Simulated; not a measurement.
Results of rVV10 (PAW) for 1T (CdI2-type) VBr₂.

Numerical settings: plane-wave cutoff 520 eV, 12×12×6 k mesh (along the axes of the cell as run), Fermi–Dirac smearing 0.01 eV, spin-polarised start, scalar-relativistic PAW data made under PBE.

Properties against volume:

Shape and atoms are relaxed at each volume.

```json
[
 {"V (Å³/atom)": "24.735", "P (GPa)": "1.20", "direct gap at Γ (eV)": "1.974", "smallest gap on the k mesh (eV)": "1.164", "c (Å)": "5.878"},
 {"V (Å³/atom)": "25.250", "P (GPa)": "0.54", "direct gap at Γ (eV)": "1.969", "smallest gap on the k mesh (eV)": "1.166", "c (Å)": "5.951"},
 {"V (Å³/atom)": "25.765", "P (GPa)": "0.00", "direct gap at Γ (eV)": "1.966", "smallest gap on the k mesh (eV)": "1.168", "c (Å)": "6.029"},
 {"V (Å³/atom)": "26.281", "P (GPa)": "-0.44", "direct gap at Γ (eV)": "1.964", "smallest gap on the k mesh (eV)": "1.171", "c (Å)": "6.109"},
 {"V (Å³/atom)": "26.796", "P (GPa)": "-0.79", "direct gap at Γ (eV)": "1.963", "smallest gap on the k mesh (eV)": "1.175", "c (Å)": "6.195"}
]
```

The fundamental gap (1.17 eV at the equilibrium volume, with added k points) lies elsewhere than Γ–Γ.

Note: the run is ferromagnetic (one V atom per cell), an assumed order, whereas real VBr₂ orders antiferromagnetically at low temperature; the relaxation could not lower the start's symmetry, so the cell can be a saddle point above a distorted one; the bulk modulus comes from volumes at which shape and atoms were relaxed.

Spin–orbit coupling is not included.

The program is a quantum-chemistry and plane-wave code.
